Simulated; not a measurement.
A structure of Be 24R (hcchhhhh) (a stacking that need not occur in nature) off equilibrium:

```yaml
crystal:
  lattice:
    - [2.23373, 0.00000, 0.00000]
    - [-1.11686, 1.93446, 0.00000]
    - [0.00000, 0.00000, 43.77191]
  atoms:
    - { symbol: Be, position: [0.00000, 0.00000, 0.00000] }
    - { symbol: Be, position: [0.66667, 0.33333, 0.04167] }
    - { symbol: Be, position: [0.33333, 0.66667, 0.08333] }
    - { symbol: Be, position: [0.00000, 0.00000, 0.12500] }
    - { symbol: Be, position: [0.33333, 0.66667, 0.16667] }
    - { symbol: Be, position: [0.00000, 0.00000, 0.20833] }
    - { symbol: Be, position: [0.33333, 0.66667, 0.25000] }
    - { symbol: Be, position: [0.00000, 0.00000, 0.29167] }
    - { symbol: Be, position: [0.33333, 0.66667, 0.33333] }
    - { symbol: Be, position: [0.00000, 0.00000, 0.37500] }
    - { symbol: Be, position: [0.66667, 0.33333, 0.41667] }
    - { symbol: Be, position: [0.33333, 0.66667, 0.45833] }
    - { symbol: Be, position: [0.66667, 0.33333, 0.50000] }
    - { symbol: Be, position: [0.33333, 0.66667, 0.54167] }
    - { symbol: Be, position: [0.66667, 0.33333, 0.58333] }
    - { symbol: Be, position: [0.33333, 0.66667, 0.62500] }
    - { symbol: Be, position: [0.66667, 0.33333, 0.66667] }
    - { symbol: Be, position: [0.33333, 0.66667, 0.70833] }
    - { symbol: Be, position: [0.00000, 0.00000, 0.75000] }
    - { symbol: Be, position: [0.66667, 0.33333, 0.79167] }
    - { symbol: Be, position: [0.00000, 0.00000, 0.83333] }
    - { symbol: Be, position: [0.66667, 0.33333, 0.87500] }
    - { symbol: Be, position: [0.00000, 0.00000, 0.91667] }
    - { symbol: Be, position: [0.66667, 0.33333, 0.95833] }
```

These are PBE (plane waves to 420 eV, PAW) values and carry that method's errors. Scalar-relativistic, without spin–orbit coupling. Its k-point mesh 27×27×2, Fermi–Dirac width 0.1 eV.

Task: What forces act on the atoms (eV/Å, in the order given), and what is the pressure?

Result: 
```tsv
atom	Fx	Fy	Fz
Be1	0.000	0.000	-0.111
Be2	0.000	0.000	-0.115
Be3	0.000	0.000	0.115
Be4	0.000	0.000	0.111
Be5	0.000	0.000	-0.014
Be6	0.000	0.000	-0.001
Be7	0.000	0.000	0.001
Be8	0.000	0.000	0.014
Be9	0.000	0.000	-0.111
Be10	0.000	0.000	-0.115
Be11	0.000	0.000	0.115
Be12	0.000	0.000	0.111
Be13	0.000	0.000	-0.014
Be14	0.000	0.000	-0.001
Be15	0.000	0.000	0.001
Be16	0.000	0.000	0.014
Be17	0.000	0.000	-0.111
Be18	0.000	0.000	-0.115
Be19	0.000	0.000	0.115
Be20	0.000	0.000	0.111
Be21	0.000	0.000	-0.014
Be22	0.000	0.000	-0.001
Be23	0.000	0.000	0.001
Be24	0.000	0.000	0.014
```

Pressure: 0.12 GPa.
